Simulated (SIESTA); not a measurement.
**Several settings converged on a (110) slab of ScAl (cut from a parent of space group no. 221; 6 atoms in the cell)**

```xyz
6
Lattice="3.3805 0.0000 0.0000 0.0000 4.7807 0.0000 0.0000 0.0000 18.7807" Properties=species:S:1:pos:R:3 pbc="T T T"
Sc     1.6902     2.3903     7.0000
Al     0.0000     0.0000     7.0000
Sc     1.6902     0.0000     9.3903
Al     0.0000     2.3903     9.3903
Sc     1.6902     2.3903    11.7807
Al     0.0000     0.0000    11.7807
```

Base method: GGA PBEsol, numerical atomic orbitals DZP, PseudoDojo PBEsol standard norm-conserving potentials (rewritten from UPF to PSML) in SIESTA 5.4.2.

Base settings: XC.functional = GGA; XC.authors = PBEsol; potentials = PseudoDojo PBEsol standard; PAO.BasisSize = DZP; PAO.EnergyShift = 0.01 Ry; MeshCutoff = 350 Ry; kgrid.MonkhorstPack = 5 3 1; OccupationFunction = FD; ElectronicTemperature = 100 meV; MaxSCFIterations = 150.

Core times come from one kind of shared machine, to one figure; runs under 30 s give none. Their scatter hides any trend here (the 2 2 1 mesh appears dearer than 5 3 1), so they don't show what a larger vacuum or a denser mesh costs.

**The vacuum**

The mesh stays at the base's, so the ladder's end is converged at best in this setting alone.

Only quantities that move along the ladder and can be compared are tabulated; forces are left out, as grid noise moves with the cell.

| vacuum between outermost atoms (Å) | free energy less the last step's (meV/atom) | core time / last (rough) |
|---|---|---|
| 3.0 | -277.02 | 1 |
| 5.0 | -21.97 | 1 |
| 14.0 | 0.00 | 0.8 |
| 30.0 | 0.00 | 1 |

Smallest vacuum between outermost atoms (Å) that holds the free energy within 0.5 meV/atom of the last step, with all finer ones: 14.0; the step before is off by 22 meV/atom.

**The k-point mesh**

Only quantities that move along the ladder and can be compared are tabulated.

| kgrid.MonkhorstPack | free energy less the last step's (meV/atom) | largest difference of a force vector from the last step's (eV/Å) | core time / last (rough) |
|---|---|---|---|
| 2 2 1 | -117.34 | 0.602 | 0.8 |
| 3 3 1 | -31.41 | 0.118 | 1 |
| 5 3 1 | -6.48 | 0.057 | 0.5 |
| 25 18 1 | 0.00 | 0.000 | 1 |

Coarsest kgrid.MonkhorstPack that holds the forces within 0.02 eV/Å: not settled: the last two steps still differ by 0.057 eV/Å, over half the tolerance, so the ladder does not show it.

Coarsest kgrid.MonkhorstPack that holds the free energy within 5 meV/atom: not settled: the last two steps still differ by 6.5 meV/atom, over half the tolerance, so the ladder does not show it.

On the base run: the starting cell comes from a database of computed structures (which also holds hypothetical and non-ambient phases and stackings), without a prior relaxation at this level. The slab is cut from that crystal, and its faces are unrelaxed. Its lattice was rescaled by up to half a per cent. Values carry the incompleteness of an atom-centred basis. Without a gap this mesh is coarse (it stands for a supercell whose shortest in-plane vector is 14 Å).
